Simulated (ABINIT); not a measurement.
ABINIT run on BaS3 (P-42_1m, 8 atoms in the cell): self-consistent single point.

Method: PBEsol, norm-conserving pseudopotentials (PseudoDojo nc-sr-04 PBEsol standard) (plane waves; ABINIT 10.0.3).

The change in words: lattice scaled by 0.98. Reference geometry:
```xyz
8
Lattice="6.9520 0.0000 0.0000 0.0000 6.9520 0.0000 0.0000 0.0000 4.2160" Properties=species:S:1:pos:R:3 pbc="T T T"
Ba     3.4760     3.4760     0.0000
Ba     0.0000     0.0000     0.0000
S      4.7126     5.7153     2.0034
S      5.7153     2.2394     2.2126
S      2.2394     1.2366     2.0034
S      1.2366     4.7126     2.2126
S      3.4760     0.0000     0.8917
S      0.0000     3.4760     3.3243
```

Reference input (self-consistent single point, DFT, PBEsol, plane waves, norm-conserving pseudopotentials (PseudoDojo nc-sr-04 PBEsol standard)): pseudos = [Ba.upf, S.upf]; ecut = 56 Ry; occopt = 3; tsmear = 0.05 eV; ngkpt = 3 3 5; nshiftk = 1; shiftk = 0 0 0; potentials = PseudoDojo nc-sr-04 PBEsol standard; nband = 36; kptopt = 1; nstep = 60; toldfe = 1e-09 Ha. This run's input differs from it in these lines:

```diff
@@ -3,3 +3,3 @@
 pseudos "Ba.upf, S.upf"
-acell 13.1373004294 13.1373004294 7.9671042387
+acell 12.8745547987 12.8745547987 7.8077625319
 rprim
```

Output (repeated stretches shortened):

```
--- !BeginCycle
solver: {iscf: 7, nstep: 60, nline: 4, wfoptalg: 0, }
tolerances: {toldfe: 1.00E-09, }
...

     iter   Etot(hartree)      deltaE(h)  residm     vres2
 ETOT  1  -122.36270056283    -1.224E+02 3.058E-02 1.856E+02
 ETOT  2  -122.43512510452    -7.242E-02 3.950E-03 2.847E+01
 ETOT  3  -122.44204017956    -6.915E-03 2.093E-03 2.979E+00
 ETOT  4  -122.44239374657    -3.536E-04 1.026E-03 9.104E-02
 ETOT  5  -122.44241049442    -1.675E-05 6.894E-04 1.405E-02
   [... 3 lines left out ...]
 ETOT  9  -122.44241449111    -1.490E-08 1.171E-04 1.173E-06
 ETOT 10  -122.44241449376    -2.647E-09 7.663E-05 3.675E-08
 ETOT 11  -122.44241449415    -3.942E-10 7.877E-05 8.864E-08
 ETOT 12  -122.44241449426    -1.011E-10 5.016E-05 8.928E-10
 At SCF step   12, etot is converged :
  for the second time, diff in etot=  1.011E-10 < toldfe=  1.000E-09

 Cartesian components of stress tensor (hartree/bohr^3)
  sigma(1 1)= -3.61219430E-05  sigma(3 2)=  0.00000000E+00
  sigma(2 2)= -3.61219430E-05  sigma(3 1)=  0.00000000E+00
  sigma(3 3)= -3.34450028E-05  sigma(2 1)=  0.00000000E+00

 ----iterations are completed or convergence reached----

 reduced coordinates (array xred) for    8 atoms
       0.500000000000      0.500000000000      0.000000000000
       0.000000000000      0.000000000000      0.000000000000
       0.677880000000      0.822120000000      0.475190000000
       0.822120000000      0.322120000000      0.524810000000
       0.322120000000      0.177880000000      0.475190000000
       0.177880000000      0.677880000000      0.524810000000
   [... lines left out ...]
 Fermi (or HOMO) energy (hartree) =   0.22471   Average Vxc (hartree)=  -0.36099
 Fermi (or HOMO) energy (eV) =   6.11455   Average Vxc (eV)=  -9.82294
   [... lines left out ...]
total_energy        : -1.22442414494256E+02
total_energy_eV     : -3.33182754154842E+03
band_energy         : -6.92508111720700E+00
...

-Cartesian components of stress tensor (GPa)         [Pressure=  1.0365E+00 GPa]
- sigma(1 1)= -1.06274408E+00  sigma(3 2)=  0.00000000E+00
- sigma(2 2)= -1.06274408E+00  sigma(3 1)=  0.00000000E+00
- sigma(3 3)= -9.83985788E-01  sigma(2 1)=  0.00000000E+00

 Calculation completed.
```

The run converged in 12 iterations. Against the reference run the free energy drops by 6.0 meV/atom, the pressure goes from -2.15 to 1.04 GPa, the largest force goes from 0.226 to 0.878 eV/Å and the gap on the mesh hardly changes (1.368 to 1.361 eV).

The starting cell comes from a database of computed structures (which also holds hypothetical and non-ambient phases and stackings), without a prior relaxation at this level. For this run, on top of that: lattice scaled by 0.98.

Cost on one core of a shared machine: roughly 3 min.
